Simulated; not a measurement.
Start of a relaxation of (AlP)7/(BeTe)7 zinc blende (110) superlattice on AlP:

```xyz
28
Lattice="3.8952 0.0000 0.0000 0.0000 5.5074 0.0000 0.0000 0.0000 27.8971" Properties=species:S:1:pos:R:3 pbc="T T T"
Al     0.0000     0.0000     0.0000
P      1.9476     1.3769     0.0000
Al     1.9476     2.7537     1.9476
P      0.0000     4.1306     1.9476
Al     0.0000     0.0000     3.8952
P      1.9476     1.3769     3.8952
Al     1.9476     2.7537     5.8428
P      0.0000     4.1306     5.8428
Al     0.0000     0.0000     7.7903
P      1.9476     1.3769     7.7903
Al     1.9476     2.7537     9.7379
P      0.0000     4.1306     9.7379
Al     0.0000     0.0000    11.6855
P      1.9476     1.3769    11.6855
Be     1.9476     2.7537    13.6782
Te     0.0000     4.1306    13.6782
Be     0.0000     0.0000    15.7159
Te     1.9476     1.3769    15.7159
Be     1.9476     2.7537    17.7536
Te     0.0000     4.1306    17.7536
Be     0.0000     0.0000    19.7913
Te     1.9476     1.3769    19.7913
Be     1.9476     2.7537    21.8290
Te     0.0000     4.1306    21.8290
Be     0.0000     0.0000    23.8668
Te     1.9476     1.3769    23.8668
Be     1.9476     2.7537    25.9045
Te     0.0000     4.1306    25.9045
```

Level of theory: PBE (plane waves to 420 eV, PAW). Spin–orbit coupling is left out. Its k-point mesh 6×5×1, Fermi–Dirac width 0.01 eV.

Held fixed: cell quantities a, b, angles; free forces relaxed under 0.02 eV/Å.

Question: What does it relax into, and how much energy is released?

Answer: The energy falls by 0.999 eV, and the end has space group Pmm2, which the start had and the run cannot lower.

```xyz
28
Lattice="3.8952 0.0000 0.0000 0.0000 5.5074 0.0000 0.0000 0.0000 27.8511" Properties=species:S:1:pos:R:3 pbc="T T T"
Al     0.0000     0.1465     0.0929
P      1.9476     1.4811    -0.0641
Al     1.9476     2.8226     1.9106
P      0.0000     4.1980     1.9594
Al     0.0000     0.0766     3.8958
P      1.9476     1.4545     3.8759
Al     1.9476     2.8260     5.8331
P      0.0000     4.2022     5.8331
Al     0.0000     0.0766     7.7705
P      1.9476     1.4545     7.7904
Al     1.9476     2.8226     9.7556
P      0.0000     4.1980     9.7069
Al     0.0000     0.1465    11.5734
P      1.9476     1.4811    11.7303
Be     1.9476     2.6087    13.5585
Te     0.0000     4.0461    13.7125
Be     0.0000    -0.0883    15.7205
Te     1.9476     1.3194    15.6726
Be     1.9476     2.6574    17.7168
Te     0.0000     4.0664    17.7351
Be     0.0000    -0.0930    19.7587
Te     1.9476     1.3150    19.7587
Be     1.9476     2.6574    21.8006
Te     0.0000     4.0664    21.7823
Be     0.0000    -0.0883    23.7969
Te     1.9476     1.3194    23.8448
Be     1.9476     2.6087    25.9589
Te     0.0000     4.0461    25.8049
```
